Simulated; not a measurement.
# BiTeBr (P3m1, No. 156, 3 atoms in the cell; start mp-33723)

All values below come from r²SCAN+SOC (PAW).

Numerical settings: plane-wave cutoff 560 eV, 12×12×6 k mesh (along the axes of the cell as run), Fermi–Dirac smearing 0.01 eV, PAW data made under PBE.

Cell (relaxed with PBE-D3(BJ)):

```
BiBrTe
1.0
    4.27488     0.00000     0.00000
   -2.13744     3.70216     0.00000
    0.00000     0.00000     6.48604
Bi Te Br
1 1 1
Direct
  0.00000   0.00000   0.00693
  0.33333   0.66667   0.27694
  0.66667   0.33333   0.71613
```

For BiTeBr (P3m1, No. 156, 3 atoms in the cell; start mp-33723), the band gap is 0.40 eV and the smallest direct gap on the k points sampled is 0.41 eV. The direct gap at Γ is 1.48 eV.

Note: cell and atoms aren't relaxed at this level (largest force component 0.13 eV/Å, pressure 1.3 GPa).

A start named mp-… is a Materials Project structure, which need not be a measured phase.
